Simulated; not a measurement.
Consider this model of molten Zr$_{24}$O$_{36}$. The frame is taken from the liquid, at a set temperature of 2600 K (mean kinetic temperature of the stretch 2480 K), run with the CHGNet potential and a short-range wall. O atoms were pushed apart under 1.9 Å during the dynamics, to hinder bonds among them. The volume is set by the preparation, not predicted. It is a model cell: composition and starting density were chosen by hand, and all elements were melted together. Formal charges leave 24 electrons over. Levels lie close to the Fermi energy in this frame, and no moments were tried. The stretch lasted under a few ps.

```
CELL_PARAMETERS angstrom
      9.28789     0.00000     0.00000
      0.00000     9.28789     0.00000
      0.00000     0.00000     9.28789
ATOMIC_POSITIONS crystal
  Zr 0.33180 0.67773 0.78792
  Zr 0.00972 0.74732 0.93424
  Zr 0.58766 0.31854 0.36825
  Zr 0.59395 0.87650 0.64906
  Zr 0.59454 0.96201 0.36653
  Zr 0.89624 0.10585 0.13269
  Zr 0.60072 0.53606 0.80520
  Zr 0.69677 0.22391 0.70237
  Zr 0.89246 0.86084 0.48748
  Zr 0.37888 0.28344 0.65803
  Zr 0.29479 0.98231 0.91637
  Zr 0.99813 0.48020 0.67601
  Zr 0.49498 0.70251 0.11626
  Zr 0.24024 0.38190 0.97053
  Zr 0.54562 0.16117 0.08881
  Zr 0.10691 0.52296 0.35398
  Zr 0.25279 0.00143 0.59640
  Zr 0.89636 0.18961 0.44052
  Zr 0.27214 0.21399 0.31892
  Zr 0.13181 0.83651 0.27414
  Zr 0.75977 0.60070 0.32806
  Zr 0.92795 0.07044 0.86188
  Zr 0.36004 0.61134 0.45753
  Zr 0.84681 0.46837 0.01407
  O  0.92097 0.58468 0.49436
  O  0.78214 0.24933 0.26083
  O  0.31106 0.61309 0.25566
  O  0.06815 0.33694 0.45532
  O  0.10608 0.08633 0.11050
  O  0.47195 0.90427 0.05807
  O  0.71641 0.04934 0.97581
  O  0.97311 0.61948 0.20902
  O  0.36136 0.36811 0.45318
  O  0.90463 0.25153 0.66509
  O  0.08841 0.94683 0.79051
  O  0.18195 0.33876 0.73902
  O  0.71953 0.73740 0.49717
  O  0.44271 0.05685 0.72643
  O  0.58043 0.37321 0.62222
  O  0.80109 0.59357 0.77334
  O  0.17345 0.36418 0.19405
  O  0.55714 0.54798 0.36587
  O  0.23765 0.77682 0.99251
  O  0.65926 0.78529 0.23314
  O  0.68625 0.57386 0.09777
  O  0.90952 0.99525 0.31823
  O  0.35145 0.17952 0.01067
  O  0.05428 0.05467 0.53601
  O  0.62612 0.13076 0.50732
  O  0.81067 0.95736 0.67929
  O  0.71248 0.35325 0.90984
  O  0.87623 0.86846 0.02508
  O  0.42627 0.53714 0.66063
  O  0.07942 0.55170 0.97371
  O  0.36760 0.56552 0.96990
  O  0.48458 0.35507 0.19494
  O  0.17031 0.63992 0.65070
  O  0.44901 0.10886 0.30660
  O  0.22785 0.81528 0.44226
  O  0.55054 0.73676 0.82565
```

These are PBE, scalar-relativistic without spin-orbit coupling (plane waves to 420 eV, PAW) values and carry that method's errors. Sampling: one k-point at (1/4, 1/4, 1/4); Fermi-Dirac width 0.1 eV; no spin polarisation. One k-point is coarse where levels lie close to the Fermi energy, as here: forces can move by some tenths of an eV/Å on a denser mesh.

Question: What static pressure (without the ions' kinetic part) does the frame have on this sampling and cutoff?

Answer: 8.26 GPa

Question: What forces act on the atoms?

Answer: 
```tsv
atom	Fx	Fy	Fz
Zr1	-3.20	2.19	0.36
Zr2	1.41	1.34	-1.22
Zr3	-0.71	1.78	2.53
Zr4	0.36	0.81	1.74
Zr5	0.45	-2.43	-2.17
Zr6	-0.73	-0.99	-0.19
Zr7	-0.52	-3.41	-0.34
Zr8	-0.38	-2.60	0.97
Zr9	1.51	-0.06	2.60
Zr10	-1.42	0.50	0.26
Zr11	-0.10	-0.40	1.39
Zr12	0.88	-0.94	-0.56
Zr13	-0.84	-0.12	1.00
Zr14	-0.96	0.00	1.10
Zr15	1.94	-0.95	-1.04
Zr16	-1.94	-2.03	-2.17
Zr17	-0.83	-3.34	-1.16
Zr18	2.32	1.20	2.39
Zr19	-3.08	1.14	0.16
Zr20	-0.36	1.30	-3.13
Zr21	1.12	1.25	-0.29
Zr22	-0.50	-0.52	-2.29
Zr23	2.44	2.07	2.30
Zr24	3.84	-0.26	0.99
O25	0.85	-0.24	-0.40
O26	-0.95	0.58	-1.35
O27	-1.04	1.42	-2.11
O28	-0.40	-0.31	0.06
O29	0.71	-1.30	-0.73
O30	-0.71	1.90	-0.28
O31	-0.06	3.46	-0.28
O32	-0.75	0.70	-0.10
O33	-0.51	-0.02	-0.47
O34	0.14	0.82	1.87
O35	1.15	-0.87	0.99
O36	0.22	0.63	1.41
O37	-2.50	1.33	1.17
O38	0.50	1.24	0.57
O39	2.14	0.17	-0.17
O40	3.02	-0.48	0.90
O41	0.03	0.40	-0.80
O42	0.16	-0.23	0.61
O43	-2.06	1.85	-0.22
O44	-0.44	1.09	1.05
O45	-0.66	-0.43	-0.92
O46	-0.30	-1.71	0.32
O47	-0.95	0.35	-0.80
O48	-0.77	-0.42	-0.64
O49	0.75	-0.57	0.56
O50	-0.28	0.81	0.79
O51	-1.61	-1.29	-1.70
O52	1.74	1.16	0.39
O53	-0.36	0.42	0.85
O54	-0.93	-2.83	-1.76
O55	2.20	-2.50	-0.21
O56	-0.17	-1.33	-2.74
O57	-1.64	-0.87	0.09
O58	1.29	-0.71	-1.31
O59	1.30	0.43	2.03
O60	0.20	1.80	0.09
```
(forces in eV/Å)
